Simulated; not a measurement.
Step 1 of the relaxation of H interstitial in rock-salt LiF, charge −1, with H near the centre of a small cube of four Li and four F: positions (Å) and forces (eV/Å). The numbers are results of PBE, PAW (plane waves to 420 eV), not measurements. 2×2×2 shifted k-points, no spin polarisation. The relaxation began from the geometry relaxed at the charge before, with small random moves. Other starts of this defect can end lower.

```
65
Lattice="8.1365 0.0000 0.0000 0.0000 8.1365 0.0000 0.0000 0.0000 8.1365" Properties=species:S:1:pos:R:3:forces:R:3 pbc="T T T"
Li     0.1004     0.0535    -0.0608   -0.7204   -0.5904    0.6653
Li     0.0104     2.0721     2.0230    0.0112   -0.3889   -0.0337
Li     2.0589     0.0131     2.0869   -0.3045    0.0168   -0.2039
Li     2.0688     2.0532    -0.0323   -0.1268   -0.0816    0.1745
F      0.1407     0.0956     2.1292    1.4361    1.3851    1.5404
F      0.0378     2.0458     0.0241    0.0096    0.2666   -0.3054
F      2.0140     0.0243    -0.0187    0.4702    0.0583   -0.0815
F      2.0426     2.0946     2.0390    0.2837    0.0597    0.0905
Li     0.0142    -0.0005     4.0658   -0.0800    0.0481   -0.2589
Li     0.0123     2.0577     6.0856   -0.0602   -0.1192    0.0806
Li     2.0588     0.0104     6.0946   -0.0762   -0.0517    0.0702
Li     2.0510     2.0462     4.0747   -0.1345   -0.0653   -0.0823
F      0.0367     0.0156     6.0747    0.0449    0.0772   -0.1022
F      0.0188     2.0427     4.1184   -0.0085    0.2590   -0.0185
F      2.0932     0.0290     4.0808    0.0711   -0.0483    0.1570
F      2.0404     2.0421     6.1053    0.1073    0.1031   -0.0809
Li     0.0280     4.0989    -0.0159   -0.1222    0.1757    0.0977
Li     0.0758     6.0522     2.0697   -0.7059    0.7001   -0.6313
Li     2.0624     4.0648     2.0398   -0.1079    0.0348   -0.0681
Li     2.0331     6.0701    -0.0149   -0.1576    0.1591    0.0679
F     -0.0079     4.1050     2.0444    0.2066   -0.3147    0.1898
F      0.1381     6.0026    -0.0762    1.4546   -1.3834   -1.4418
F      2.0639     4.0600    -0.0056    0.1620   -0.1193   -0.0192
F      2.0607     6.1162     2.0731    0.1745   -0.1932    0.0497
Li     0.0061     4.0625     4.0823   -0.0459    0.0610   -0.0617
Li     0.0602     6.0949     6.0941   -0.1891    0.0912    0.3346
Li     2.0437     4.0750     6.0963   -0.0563    0.0618    0.0676
Li     2.0425     6.1182     4.0533   -0.0082    0.0312    0.0531
F      0.0090     4.0570     6.0833    0.0671   -0.1365   -0.1118
F     -0.0076     6.0954     4.0998    0.2431   -0.0616    0.0730
F      2.0413     4.0777     4.0770    0.0530   -0.0357    0.0281
F      2.0609     6.1066     6.0911    0.1518   -0.0414   -0.2147
Li     4.0775     0.0011     0.0044    0.2221   -0.0149    0.0388
Li     4.0642     2.0595     2.0425    0.0452   -0.1015   -0.1322
Li     6.0421     0.0756     2.0737    0.6446   -0.6605   -0.5925
Li     6.1153     2.0401    -0.0349    0.0359   -0.2664    0.1218
F      4.0947     0.0033     2.0155   -0.4275    0.2502    0.2568
F      4.0545     2.0657    -0.0056   -0.1539    0.1699    0.0012
F      5.9838     0.1114    -0.0754   -1.5199    1.6192   -1.7285
F      6.1385     2.0337     2.0371   -0.2666    0.3478    0.2095
Li     4.0580     0.0163     4.0876    0.1437   -0.0833   -0.0635
Li     4.0676     2.0492     6.1030    0.1015   -0.0852    0.0938
Li     6.0623     0.0101     6.0854    0.1507   -0.0387    0.3483
Li     6.1135     2.0947     4.0762    0.0913   -0.2384   -0.0220
F      4.0561     0.0159     6.0904   -0.1815    0.0220   -0.1542
F      4.0793     2.0473     4.0684   -0.0586    0.0895    0.0056
F      6.0760     0.0126     4.0943   -0.0215    0.1441    0.1092
F      6.1065     2.0675     6.0810   -0.0250    0.1393   -0.1023
Li     4.0618     4.0600     0.0044    0.1021    0.0732    0.0340
Li     4.0728     6.0897     2.0864    0.2876    0.1197   -0.1452
Li     6.0699     4.0745     2.0763    0.1573    0.3377   -0.1886
Li     6.0180     6.0639    -0.0490    0.6914    0.5914    0.6143
F      4.0542     4.0622     2.0368   -0.1190   -0.1972    0.0871
F      4.0744     6.1069    -0.0076   -0.3296   -0.1675   -0.1281
F      6.1103     4.0750    -0.0006   -0.1588   -0.2366   -0.1382
F      5.9799     6.0313     2.1380   -1.4383   -1.6042    1.5654
Li     4.0735     4.0700     4.0763    0.0438    0.1132   -0.0274
Li     4.0606     6.1064     6.0921    0.0771    0.0629    0.0572
Li     6.1140     4.0651     6.0881    0.0524    0.1072    0.1184
Li     6.1122     6.1216     4.0671    0.0072    0.0469   -0.2411
F      4.0711     4.0748     6.1050   -0.0439   -0.0542   -0.0812
F      4.0592     6.1129     4.0932   -0.1967   -0.0818    0.1745
F      6.1048     4.0555     4.0897   -0.0533   -0.1433    0.1086
F      6.1082     6.1036     6.1050   -0.1520   -0.1184   -0.2132
H     -1.0448    -0.9961     1.0100    0.2487   -0.1002   -0.0101
```

The cell's energy here lies 1.85 eV above the relaxed end, reached after 5 steps.
